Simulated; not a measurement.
ZnTe under load (space group R3m), PBEsol with spin-orbit coupling, rigid bands. Condition of this run: uniaxial stress along [111] of 1 GPa (compression positive) (the target of the relaxation). Band gap 0.94 eV, N_c = 6.08e17 cm⁻³ and N_v = 6.01e18 cm⁻³ at 300 K, conductivity masses, averaged over directions, of 0.0880 mₑ (electrons) and 0.371 mₑ (holes). Take k_BT = 0.02585 eV.

Problem. What thermal injection velocity √(2k_BT/πm) do the averaged masses give for a ballistic channel?

Solution. 1.81e7 cm/s for electrons and 8.83e6 cm/s for holes, a ratio of √(m_h/m_e) = 2.05, for dilute carriers. The load makes the holes clearly anisotropic, lighter along [111] than across it, so their true limit depends on the channel's direction; the electrons stay nearly isotropic.

Problem. Find the intrinsic carrier density and the intrinsic Fermi level.

Solution. n_i = √(N_c N_v) exp(−E_g/2k_BT) = 1.91e18 × exp(−18.18) = 2.4e10 cm⁻³. The level lies (k_BT/2) ln(N_v/N_c) = 30 meV from mid-gap (positive towards the conduction band). Each 0.1 eV added to the gap lowers n_i by a factor of 6.9.

Rigid bands with the computed gap; masses take one relaxation time for all states.
